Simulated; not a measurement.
Consider the following.

```
PbTiO3
1.0
    3.87955     0.00000     0.00000
    0.00000     4.28589     0.00000
    0.00000     0.00000     3.87955
Ti Pb O
1 1 3
Direct
  0.50000   0.41749   0.50000
  0.00000   0.87641   0.00000
  0.50000   0.50584   0.00000
  0.00000   0.50584   0.50000
  0.50000   0.00422   0.50000
```

The cell is taken as given; by r2SCAN it stands under a pressure of -0.8 GPa.

Transport runs along the normal of the first two printed cell vectors, the (100) plane of the conventional cell.

The gap is the functional's own, uncorrected, and κ follows it; spin-orbit coupling is left out. Mid-gap means the computed energy nearest the middle.

**Question.** Estimate the band gap and the smallest decay constant κ at mid-gap that r2SCAN returns for this system.

**Answer.** Gap 2.06 eV on a 8×8×8 mesh; κ = 0.229 1/Å, at the zone centre.
